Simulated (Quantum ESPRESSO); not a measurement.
## One base run on MgCo2O4 (Pmmn, 28 atoms in the cell) and variants with one or two settings moved

Space group Pmmn, origin choice 1 (No. 59); a = 5.6168 Å, b = 10.0239 Å, c = 4.8692 Å, α = β = γ = 90.00°

| atom | site | symmetry | x | y | z |
|---|---|---|---|---|---|
| Mg | 2b | mm2 | 0.0000 | 0.5000 | 0.3548 |
| Mg | 2a | mm2 | 0.0000 | 0.0000 | 0.0301 |
| Co | 4e | m.. | 0.5000 | 0.2408 | 0.0084 |
| Co | 4d | -1 | 0.2500 | 0.2500 | 0.5000 |
| O | 4e | m.. | 0.5000 | 0.1455 | 0.3493 |
| O | 4e | m.. | 0.0000 | 0.1534 | 0.3159 |
| O | 8g | 1 | 0.2516 | 0.3580 | 0.1660 |

Base run A: PBEsol, GBRV 1.5 ultrasoft (PBESOL) pseudopotentials run with Quantum ESPRESSO 7.5, self-consistent single point without spin polarisation (magnetic states of Co were not tried).

Its settings: ecutwfc = 50 Ry; ecutrho = 400 Ry; occupations = smearing; smearing = cold; degauss = 0.0073499 Ry; K_POINTS = automatic 3 2 3 0 0 0; conv_thr = 1e-10 Ry; mixing_beta = 0.3.

The starting cell comes from a database of computed structures (which also holds hypothetical and non-ambient phases and stackings), without a prior relaxation at this level. In the base run, with a pressure of about -9 GPa the cell is away from its equilibrium volume at this level.

ΔF is the free energy per atom less that of run A. A dash stands where there is no value to compare (another energy zero or no entropy term, no result, no spin, no clean gap, or a mesh too coarse for one). 

```json
[
 {"run": "A", "degauss": "0.0073499 Ry", "ΔF (meV/atom)": "0.00", "pressure (GPa)": "-8.79", "largest force (eV/Å)": "0.631", "gap on the mesh (eV)": "0.767"},
 {"run": "B", "degauss": "0.0018375 Ry", "ΔF (meV/atom)": "0.00", "pressure (GPa)": "-8.79", "largest force (eV/Å)": "0.631", "gap on the mesh (eV)": "0.767"},
 {"run": "C", "degauss": "0.0147 Ry", "ΔF (meV/atom)": "5.6", "pressure (GPa)": "-9.02", "largest force (eV/Å)": "0.694", "gap on the mesh (eV)": "–"}
]
```

Run C against A: The free energy rises by 5.6 meV/atom, the pressure goes from -8.79 to -9.02 GPa and the largest force goes from 0.631 to 0.694 eV/Å. At this width the smearing leaves states near the gap partly occupied, so these shifts are artefacts of the smearing and not properties of the material.

Run B against A: The free energy is nearly the same (within 1 meV/atom), the pressure stays at -8.79 GPa, the largest force stays at 0.631 eV/Å and the gap on the mesh stays at 0.767 eV.

Left out of this page: 2 runs of the series unsound by tests on forces, stress, charge or solver warnings.
